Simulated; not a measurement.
# A hop of interstitial Sn from a higher-lying site in wurtzite GaN, charge state +2

Defect: interstitial Sn in wurtzite GaN, charge state +2. Computed with PBE, PAW (plane waves to 420 eV).

Settings: 72 host sites, the relaxed PBE lattice, a 2×2×2 k-point mesh shifted by half a step along c, smearing 0.01 eV, spin-restricted, no image-charge correction. Energies are static. The charge state is imposed; whether it is stable for some Fermi level was not computed. In the lowest site run, a Ga atom has left its lattice site, so it is not a plain Sn interstitial in an intact host. Sites that were not tried may lie lower.

```csv
Route,Start site over the lowest site run (eV),Hop (Å),Forward barrier (eV),Backward barrier (eV),Neighbours at the start,Neighbours at the saddle,Saddle order
Sn moves alone to an equivalent site,0.62,2.04,0.40,0.40,"Ga at 2.49, 2 Ga at 2.62; N at 2.04, 2 N at 2.39, 2 N at 2.64 Å",Ga at 2.37; N at 1.98 Å,"not checked, on a symmetry element"
```

Paths come from CI-NEB runs.  A band can be held on a symmetry element, so unchecked saddle points there may be too high. A further band (several atoms move together, Sn the farthest, 1.93 Å) gave 1.68 eV forward on its own sampling, 2.30 eV above the lowest site run, but at one of its points the charge lies in the host's bands or the defect's levels are part-filled, so it is not taken as a result.

The whole set of runs took very roughly 14 core-hours.
